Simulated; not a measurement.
Troubleshooting the program: a failed run on MgSiN2 (Pna2_1, 16 atoms in the cell). The aim is a self-consistent single point with DFT, PBE, plane waves, PAW files.

Cell that was meant: a = 5.1824 Å, b = 6.3545 Å, c = 4.9024 Å, α = 90.00°, β = 90.00°, γ = 90.00°.

Part of the input:

Input:
```yaml
  pseudopotentials: { paw: { folder: ./paw }, kind: paw }
scf:
  occupations: { method: fixed }
  max_iter: 3
output:
  forces: true
  eigenvalues: true
```

Output (repeated stretches shortened):

```
SCF iter   1: F=—  HF=-13337.126213 eV  |F-HF|=—  |Δ(HF+E_count)|=         —  Δρ=1.31e-1  dr2=2.97e1  ethr=3.10e-3  ⟨swp⟩=12.3  Hψ=24616  notcnv=0
all-band conjugate gradients solve this SCF's bands
preconditioner: auto → Resta (q_TF=auto, 2.502 Å⁻¹)
SCF iter   2: F=—  HF=-13328.647936 eV  |F-HF|=—  |Δ(HF+E_count)|=    8.48e0  Δρ=4.66e-2  dr2=2.38e0  ethr=3.10e-3  ⟨swp⟩=11.5  Hψ=20188  notcnv=0
SCF iter   3: F=—  HF=-13328.351772 eV  |F-HF|=—  |Δ(HF+E_count)|=   2.96e-1  Δρ=2.18e-2  dr2=5.31e-1  ethr=2.47e-3  ⟨swp⟩=9.7  Hψ=16661  notcnv=0
Error: did not converge after 3 iterations: dr2 = 5.31e-1 (threshold 1.00e-7), under the density mixer `msr1`, which `scf.mixing.algorithm: auto` chose by the deck's other keys (type `scf.mixing.algorithm: msr1` to keep it); at k-index 0, counted from 0 in this SCF's own list of k-points, the highest band that the last eigensolve's fill by count filled, 7.965830 eV, and the lowest that it left empty, 12.900175 eV, lay 4.934e0 eV apart, the closest at any k-point: where those lie closer than the levels still move from one iteration to the next, and no symmetry of the run holds them equal, such a fill need not settle, and opposed starting moments at zero total moment, or else a [...]
```

### Question
Diagnose the run.

### Answer
The fault is an iteration limit that is too low. The loop is cut before its threshold is met, so whatever is printed at the end is not self-consistent. To fix it, raise the limit, or leave it to the default. The run ended unconverged after 3 iterations.

An input that runs soundly differs in these lines (not the only fix; some lines may just follow from the change or write a value another way):
```diff
-  max_iter: 3
```

With that input, the run converged in 9 iterations: free energy E − TS (on the zero of these files) -13328.3540 eV; top of the valence band (on the code's own zero) 8.55 eV; gap on the k-point mesh 4.56 eV; pressure 15.96 GPa; largest force (vector length) 0.536 eV/Å (DFT, PBE, plane waves, PAW files).

On the sound input: the starting cell comes from a database of computed structures (which also holds hypothetical and non-ambient phases and stackings), without a prior relaxation at this level. Its lattice was rescaled by a random factor within 2.5 % of one. With a pressure of about 16 GPa the cell is away from its equilibrium volume at this level. The program's pressure includes its estimate of the finite-basis (Pulay) stress.
